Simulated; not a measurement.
Band offset of SrSe/BaS (110) on BaS by the potential line-up, from a (110) superlattice of 7 layers of SrSe and 7 of BaS (both in the rock salt type), in-plane lattice that of BaS; the cell holds Sr7Se7Ba7S7. Offsets are the edge of BaS less that of SrSe.

Computed with PBE (plane waves to 420 eV, PAW). No spin–orbit coupling; PBE gaps are too small against experiment. Its k-point mesh 5×4×1, Fermi–Dirac width 0.01 eV.

```csv
quantity (eV),SrSe,BaS
valence edge over the bulk's mean potential (PBE),2.752,1.868
conduction edge over the same (PBE),4.972,4.101
```

In the superlattice the mean electrostatic potential energy in BaS lies +0.274 eV against that in SrSe (PBE).

**Question.** Work out the offsets and the type of alignment.

**Answer.** Valence: 1.868 − (2.752) + (+0.274) = -0.610 eV. Conduction: 4.101 − (4.972) + (+0.274) = -0.597 eV. The junction is type II (staggered).
